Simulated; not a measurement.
Starting geometry of a relaxation of a model of amorphous In₂₄O₃₉La₂, as a machine-learned potential (CHGNet) left it. It is a model cell: composition and starting density were chosen by hand, and all elements were melted together.

```
CELL_PARAMETERS angstrom
      9.77068     0.00000     0.00000
      0.00000     9.77068     0.00000
      0.00000     0.00000     9.77068
ATOMIC_POSITIONS crystal
  In 0.00961 0.86744 0.95575
  In 0.28263 0.51682 0.39321
  In 0.61333 0.74873 0.90353
  In 0.21206 0.60128 0.78217
  In 0.85497 0.32973 0.23832
  In 0.39264 0.26645 0.71608
  In 0.29724 0.93071 0.75568
  In 0.28549 0.11302 0.10206
  In 0.85244 0.50711 0.88270
  In 0.02965 0.20607 0.81913
  In 0.58674 0.03715 0.20075
  In 0.15314 0.42640 0.04709
  In 0.96685 0.48700 0.51690
  In 0.67845 0.10355 0.89285
  In 0.49387 0.42804 0.03808
  In 0.54407 0.33763 0.40061
  In 0.32821 0.76793 0.07157
  In 0.02301 0.66276 0.21806
  In 0.60924 0.56192 0.64777
  In 0.23858 0.90552 0.38175
  In 0.14701 0.21040 0.47546
  In 0.77280 0.23786 0.61208
  In 0.88034 0.97704 0.33313
  In 0.57070 0.96290 0.54043
  O  0.92680 0.48792 0.10601
  O  0.49260 0.18945 0.04328
  O  0.36616 0.89238 0.55114
  O  0.79831 0.27514 0.83521
  O  0.21369 0.13542 0.70050
  O  0.38623 0.74309 0.84487
  O  0.32189 0.42777 0.18553
  O  0.62895 0.52460 0.87439
  O  0.63740 0.40919 0.20516
  O  0.80019 0.12829 0.20173
  O  0.89141 0.65627 0.38914
  O  0.18897 0.10065 0.30094
  O  0.77941 0.03193 0.55267
  O  0.03665 0.93061 0.47156
  O  0.16610 0.57292 0.56973
  O  0.77214 0.37133 0.43643
  O  0.11433 0.21788 0.02030
  O  0.63773 0.78008 0.67140
  O  0.63938 0.93554 0.01117
  O  0.96238 0.85972 0.16540
  O  0.22818 0.70560 0.29087
  O  0.05847 0.38589 0.34378
  O  0.38588 0.93385 0.20258
  O  0.34172 0.41914 0.86719
  O  0.50962 0.07601 0.74336
  O  0.51622 0.66051 0.09370
  O  0.90491 0.01872 0.83357
  O  0.53704 0.12692 0.39158
  O  0.83177 0.56429 0.66313
  O  0.10696 0.79754 0.75992
  O  0.57954 0.34508 0.63133
  O  0.84145 0.72835 0.89981
  O  0.05814 0.44231 0.84361
  O  0.14951 0.65055 0.02277
  O  0.50736 0.55969 0.44396
  O  0.22189 0.94957 0.96934
  O  0.98820 0.27315 0.60785
  O  0.33068 0.32669 0.50136
  O  0.67446 0.87988 0.34122
  La 0.66764 0.64972 0.28178
  La 0.89350 0.81961 0.64518
```

Method: PBE, scalar-relativistic without spin-orbit coupling (plane waves to 420 eV, PAW). Sampling: the zone centre alone; Fermi-Dirac width 0.02 eV; no spin polarisation. The cell may change its shape at fixed volume.

Bonds are counted up to In-In 3.12 Å, In-O 2.74 Å, In-La 3.54 Å, O-O 1.58 Å, O-La 3.00 Å, La-La 3.96 Å. Two cations that share two anions don't count as bonded, nor two that share one unless they lie closer than In-In 3.04 Å, In-La 3.45 Å, La-La 3.85 Å.

### Question
What does the relaxation do?

### Answer
The energy falls by 10 meV/atom in 15 steps, and the largest force component goes from 0.27 to 0.029 eV/Å. The calculation finished and met its thresholds. Stress components of up to 0.3 GPa stay. Mean coordination at one set of cut-offs (metal atoms count anions alone where O, N, F or Cl are present): In 5.58 to 5.54, O 3.77 to 3.72, La 6.50 to 6.00.

### Question
Which 6 atoms move most, and how (Å, apart from the cell's own change and a common shift)?

### Answer

```csv
atom,dx,dy,dz
In14,-0.44,0.21,0.06
O37,-0.15,0.03,0.33
O51,0.29,-0.12,-0.08
In23,0.18,-0.04,-0.22
O44,0.23,-0.06,-0.01
La65,-0.01,0.21,0.10
```
